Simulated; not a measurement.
Base system: NaCl in the rock salt structure (space group Fm-3m, No. 225).

```xyz
2
Lattice="0.0000 2.8478 2.8478 2.8478 0.0000 2.8478 2.8478 2.8478 0.0000" Properties=species:S:1:pos:R:3 pbc="T T T"
Na     0.0000     0.0000     0.0000
Cl     2.8478     2.8478     2.8478
```

Cartesian axes are those of the cell as printed.

The values are results of PBE (plane waves to 420 eV, PAW, no spin-orbit coupling), not measurements.

Before the change:

* **Band gap**: 5.00 eV
* **Valence-band top at Γ**: 0.00, 0.00, 0.00 eV

Now apply this change: compressive biaxial strain of 1.50 % in the plane normal to [001], as in epitaxy on a mismatched substrate; the out-of-plane cell vector and the atoms relax.

Task: How does this affect the band gap?

Result: The band gap grows by 0.07 eV (5.00 eV → 5.07 eV).

Task: Predict the new hole mass.

Result: The hole mass amounts to 0.63 mₑ out of plane, 3.0 mₑ in plane (at Γ).

Task: What happens to the valence-band top at Γ?

Result: The valence-band top at Γ (three highest levels, from the VBM) changes from 0.00, 0.00, 0.00 eV to 0.00, -0.02, -0.02 eV.

Task: What happens to the energy relative to the base?

Result: The energy rises by 1.9 meV/atom.

Masses are band curvatures over ±0.01 Å⁻¹ around the edge. No phonon test of stability was made.

The program is a quantum-chemistry and plane-wave code.
